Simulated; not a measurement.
SrO (rock salt type) under epitaxial strain on (001)

In-plane vectors held, the normal and the atoms relaxed at PBE; strains carry about 0.1 % of mesh error. Materials are held in the type named, stable or not.

Levels used, each named beside its values: PBE (plane waves to 420 eV, PAW); r2SCAN (plane waves to 500 eV, PAW); PBE with spin-orbit coupling (plane waves to 420 eV, PAW); HSE06 (plane waves to 420 eV, PAW); HSE06 with spin-orbit coupling (plane waves to 420 eV, PAW). Geometries and values that name no level are of the first. Values not marked SOC have no spin–orbit coupling; PBE gaps are too small against experiment. HSE06 ran on meshes of its own (6×6×4, 5×5×4, 5×5×3, 4×4×4); its edges and gaps are taken over the mesh and over extra points off it, mostly where PBE has its edges.

```json
[
 {"in-plane lattice of": "LiCl", "strain a1 (%)": "-0.87", "strain a2 (%)": "-0.87", "strain along the normal (%)": "+0.53", "PBE gap (eV)": "3.29", "HSE06 gap (eV)": "4.77", "HSE06+SOC gap (eV)": "–"},
 {"in-plane lattice of": "SrO +1 %", "strain a1 (%)": "+1.00", "strain a2 (%)": "+1.00", "strain along the normal (%)": "?", "PBE gap (eV)": "?", "HSE06 gap (eV)": "4.73", "HSE06+SOC gap (eV)": "4.72"},
 {"in-plane lattice of": "SrO +2 %", "strain a1 (%)": "+2.00", "strain a2 (%)": "+2.00", "strain along the normal (%)": "-1.13", "PBE gap (eV)": "3.20", "HSE06 gap (eV)": "4.67", "HSE06+SOC gap (eV)": "4.66"},
 {"in-plane lattice of": "LaN", "strain a1 (%)": "+2.21", "strain a2 (%)": "+2.21", "strain along the normal (%)": "-1.24", "PBE gap (eV)": "3.19", "HSE06 gap (eV)": "4.66", "HSE06+SOC gap (eV)": "–"},
 {"in-plane lattice of": "SrO +3 %", "strain a1 (%)": "+3.00", "strain a2 (%)": "+3.00", "strain along the normal (%)": "-1.64", "PBE gap (eV)": "3.14", "HSE06 gap (eV)": "4.61", "HSE06+SOC gap (eV)": "4.61"},
 {"in-plane lattice of": "BaO -3 %", "strain a1 (%)": "+4.07", "strain a2 (%)": "+4.07", "strain along the normal (%)": "-2.15", "PBE gap (eV)": "3.08", "HSE06 gap (eV)": "4.56", "HSE06+SOC gap (eV)": "4.55"},
 {"in-plane lattice of": "KF", "strain a1 (%)": "+4.33", "strain a2 (%)": "+4.33", "strain along the normal (%)": "-2.28", "PBE gap (eV)": "3.07", "HSE06 gap (eV)": "4.54", "HSE06+SOC gap (eV)": "–"},
 {"in-plane lattice of": "BaO -2 %", "strain a1 (%)": "+5.14", "strain a2 (%)": "+5.14", "strain along the normal (%)": "-2.64", "PBE gap (eV)": "3.02", "HSE06 gap (eV)": "4.50", "HSE06+SOC gap (eV)": "4.49"},
 {"in-plane lattice of": "BaO -1 %", "strain a1 (%)": "+6.21", "strain a2 (%)": "+6.21", "strain along the normal (%)": "?", "PBE gap (eV)": "?", "HSE06 gap (eV)": "4.36", "HSE06+SOC gap (eV)": "4.35"},
 {"in-plane lattice of": "BaO", "strain a1 (%)": "+7.28", "strain a2 (%)": "+7.28", "strain along the normal (%)": "-3.54", "PBE gap (eV)": "2.76", "HSE06 gap (eV)": "4.21", "HSE06+SOC gap (eV)": "4.20"}
]
```

Q: Some entries are withheld; supply them.

A: 
- BaO -1 %, PBE gap (eV): 2.91
- BaO -1 %, strain along the normal (%): -3.10
- SrO +1 %, strain along the normal (%): -0.58
- SrO +1 %, PBE gap (eV): 3.26
